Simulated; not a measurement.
Response to strain in MgSe

Consider MgSe in the rock salt structure (space group Fm-3m, No. 225).

```
MgSe
1.0
    0.00000     2.72478     2.72478
    2.72478     0.00000     2.72478
    2.72478     2.72478     0.00000
Mg Se
1 1
Direct
  0.00000   0.00000   0.00000
  0.50000   0.50000   0.50000
```

Cartesian axes are those of the cell as printed.

Strains are applied to the cell and any free atomic positions relax; under biaxial strain the out-of-plane vector relaxes too.

All numbers come from plane-wave PAW DFT at the PBEsol level (unnamed code 420 eV), spin-orbit coupling left out.

Notes on the quantities. energy relative to the base: free energy F.

```csv
variant,band gap,energy relative to the base,ratio −ε⊥/ε∥
base,1.78 eV,0 meV/atom,–
"biaxial strain −2.50 %, plane normal [111], relaxed out of plane",1.67 eV,+11 meV/atom,0.60
"biaxial strain −2.08 %, plane normal [111], relaxed out of plane",1.69 eV,+7.8 meV/atom,0.60
"biaxial strain −1.25 %, plane normal [111], relaxed out of plane",1.73 eV,+2.8 meV/atom,0.60
"biaxial strain −0.83 %, plane normal [111], relaxed out of plane",1.75 eV,+1.2 meV/atom,0.60
"biaxial strain −0.42 %, plane normal [111], relaxed out of plane",1.76 eV,+0.3 meV/atom,–
"biaxial strain +0.83 %, plane normal [111], relaxed out of plane",1.67 eV,+1.2 meV/atom,0.59
"biaxial strain +1.25 %, plane normal [111], relaxed out of plane",[?],+2.6 meV/atom,0.59
"biaxial strain +2.08 %, plane normal [111], relaxed out of plane",[?],[?],0.59
"biaxial strain +2.50 %, plane normal [111], relaxed out of plane",1.47 eV,+10 meV/atom,0.59
```

Question: Some entries are withheld; estimate them.

Answer: 
- biaxial strain +1.25 %, plane normal [111], relaxed out of plane, band gap: 1.62 eV
- biaxial strain +2.08 %, plane normal [111], relaxed out of plane, band gap: 1.52 eV
- biaxial strain +2.08 %, plane normal [111], relaxed out of plane, energy relative to the base: +7.1 meV/atom

No phonon test of stability was made.
